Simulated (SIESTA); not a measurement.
A self-consistent single point of Si (Cmcm, 4 atoms in the cell) with SIESTA.

Method: SIESTA 5.4.2 with GGA PBE, numerical atomic orbitals DZP, PseudoDojo PBE standard norm-conserving potentials (rewritten from UPF to PSML).

```xyz
4
Lattice="1.7240 -5.1899 0.0000 1.7240 5.1899 0.0000 0.0000 0.0000 3.4775" Properties=species:S:1:pos:R:3 pbc="T T T"
Si     1.7240    -4.2157     2.6081
Si     1.7240     4.2157     0.8694
Si     1.7240    -1.7087     2.6081
Si     1.7240     1.7087     0.8694
```

Reference input (self-consistent single point, DFT, GGA PBE, numerical atomic orbitals DZP, PseudoDojo PBE standard norm-conserving potentials (rewritten from UPF to PSML)): XC.functional = GGA; XC.authors = PBE; potentials = PseudoDojo PBE standard; PAO.BasisSize = DZP; PAO.EnergyShift = 0.005 Ry; MeshCutoff = 300 Ry; kgrid.MonkhorstPack = 7 7 7 shifted by 0.5 0.5 0.5; OccupationFunction = FD; ElectronicTemperature = 100 meV; MaxSCFIterations = 150; SCF.Mixer.Method = Pulay; SCF.Mixer.Weight = 0.1. This run's input differs from it in these lines:

```diff
@@ -29,5 +29,5 @@
 %block kgrid.MonkhorstPack
-    7   0   0  0.5
-    0   7   0  0.5
-    0   0   7  0.5
+    8   0   0  0.5
+    0   8   0  0.5
+    0   0   8  0.5
 %endblock kgrid.MonkhorstPack
```

The program printed (abridged):

```
        iscf     Eharris(eV)        E_KS(eV)     FreeEng(eV)     dDmax    Ef(eV) dHmax(eV)
   scf:    1     -444.356875     -458.265705     -458.326056  0.939420 -4.978209  0.180425
   scf:    2     -458.277251     -458.271645     -458.332118  0.006244 -4.981542  0.160531
   scf:    3     -458.289666     -458.281970     -458.342812  0.020304 -4.993817  0.092586
   scf:    4     -458.285392     -458.283965     -458.344941  0.015827 -5.007258  0.026613
   scf:    5     -458.284367     -458.284185     -458.345222  0.011339 -5.016290  0.003343
   [... 2 lines left out ...]
   scf:    8     -458.284199     -458.284198     -458.345230  0.000056 -5.016861  0.000175
   scf:    9     -458.284199     -458.284199     -458.345230  0.000015 -5.016858  0.000163
   scf:   10     -458.284199     -458.284199     -458.345230  0.000015 -5.016826  0.000002
   scf:   11     -458.284199     -458.284199     -458.345230  0.000001 -5.016827  0.000004
SCF Convergence by DM+H criterion
max |DM_out - DM_in|         :     0.0000005035
max |H_out - H_in|      (eV) :     0.0000040093
SCF cycle converged after 11 iterations

Using DM_out to compute the final energy and forces

siesta: E_KS(eV) =             -458.2842

siesta: E_KS - E_eggbox =      -458.2842

siesta: Atomic forces (eV/Ang):
     1   -0.000000    0.031636    0.000000
     2    0.000000   -0.031636    0.000000
     3   -0.000000    0.000675   -0.000000
     4    0.000000   -0.000675   -0.000000
   Tot    0.000000   -0.000000    0.000000
   Max    0.031636
   Res    0.012918    sqrt( Sum f_i^2 / 3N )
   Max    0.031636    constrained

Stress tensor Voigt[x,y,z,yz,xz,xy] (kbar):      -23.26       -6.37       -3.62        0.00        0.00        0.00
(Free)E + p*V (eV/cell)     -457.9147
   [... lines left out ...]
siesta: FreeEng =      -458.345230
siesta: Cell volume =         62.230699 Ang**3
siesta:          11.08349135         13.39236724  kBar
   [... lines left out ...]
              0.122   0.184   0.121   0.189   0.158
   2  4.023   1.227   0.174   0.114   0.133   0.235   0.486   0.481   0.400
   [... 5 lines left out ...]

mulliken: Qtot =       16.000

Mulliken Atomic Populations:
Atom #   charge [q] valence [e]  Species
     1    -0.023002    4.023002  Si
     2    -0.023002    4.023002  Si
     3     0.023002    3.976998  Si
     4     0.023002    3.976998  Si
 Total    -0.000000
```

The run converged in 11 iterations. Against the reference run the free energy drops by 10.4 meV/atom, the pressure goes from 1.25 to 1.11 GPa and the largest force goes from 0.092 to 0.032 eV/Å.

The starting cell comes from a database of computed structures (which also holds hypothetical and non-ambient phases and stackings), without a prior relaxation at this level. Values carry the incompleteness of an atom-centred basis. The changes between the two runs are k-point sampling error: the structure is the same, and these two meshes don't show the energy, forces or stress to be converged.

Cost on one core of a shared machine: roughly 70 s.
